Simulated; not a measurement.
Starting structure for H on graphene, one in a 3x3 cell, started at the site 'top C'.

```xyz
19
Lattice="7.3995 0.0000 0.0000 -3.6997 6.4081 0.0000 0.0000 0.0000 19.0000" Properties=species:S:1:pos:R:3 pbc="T T T"
C      0.0000     1.4240     9.5000
C     -1.2332     3.5601     9.5000
C     -2.4665     5.6961     9.5000
C      2.4665     1.4240     9.5000
C      1.2332     3.5601     9.5000
C      0.0000     5.6961     9.5000
C      4.9330     1.4240     9.5000
C      3.6997     3.5601     9.5000
C      2.4665     5.6961     9.5000
C      1.2332     0.7120     9.5000
C      0.0000     2.8481     9.5000
C     -1.2332     4.9841     9.5000
C      3.6997     0.7120     9.5000
C      2.4665     2.8481     9.5000
C      1.2332     4.9841     9.5000
C      6.1662     0.7120     9.5000
C      4.9330     2.8481     9.5000
C      3.6997     4.9841     9.5000
H      0.0000     1.4240    10.6000
```

These are PBE (plane waves to 420 eV, PAW) values and carry that method's errors.

Slab: 19 atoms; k 4x4x1, smearing 0.05 eV, dipole-corrected; 1 atoms held, the rest relaxed; no symmetry held; spin-polarised, no spin-orbit, no U, no dispersion correction. Held atoms (counted from 1): 5.

### Question
Which atoms move most when this structure relaxes, how far, and what energy is gained?

### Answer
the energy falls by 0.93 eV. At the end it is bonded to C. In PBE it is, or lies within 0.03 eV of, the lowest of the starts that converged. Moves over a fifth of the largest (Å, atoms counted from 1):

```
atom    Δx     Δy    Δz
----  ----  -----  ----
H19   0.01  -0.01  0.43
C1    0.01   0.00  0.41
```

Path of the relaxation:

| step | E − E_final (eV) | largest force component (eV/Å) |
|---|---|---|
| 1 | 0.931 | 2.955 |
| 2 | 0.289 | 1.628 |
| 3 | 0.040 | 0.739 |
| 4 | 0.007 | 0.309 |
| 5 | 0.000 | 0.029 |
| 6 | 0.000 | 0.028 |
